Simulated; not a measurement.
Take Mo in the bcc (W type) structure (space group Im-3m, No. 229; a = 3.1611 Å; relaxed with 0.1 eV smearing) as the base. Axes: x, y, z lie along the cube axes.

The values are results of DFT with PBE, PAW potentials and a 420 eV plane-wave cutoff, no SOC, not measurements.

Before the change:

```
Property  Value
--------  -----
Band gap   zero
```

It is then changed as follows: tensor shear ε_xy = +0.29 % (engineering shear γ = 0.0058), atoms relaxed at fixed cell.

Problem. How does this affect the stress and band gap?

Solution. The stress (xx, yy, zz, yz, xz, xy; compression positive) amounts to (0.0, 0.0, 0.0, 0.0, 0.0, -0.6) GPa; the band gap is still zero.

The cells carry an imposed strain or load. No phonon test of stability was made. The final runs are not spin-polarised.
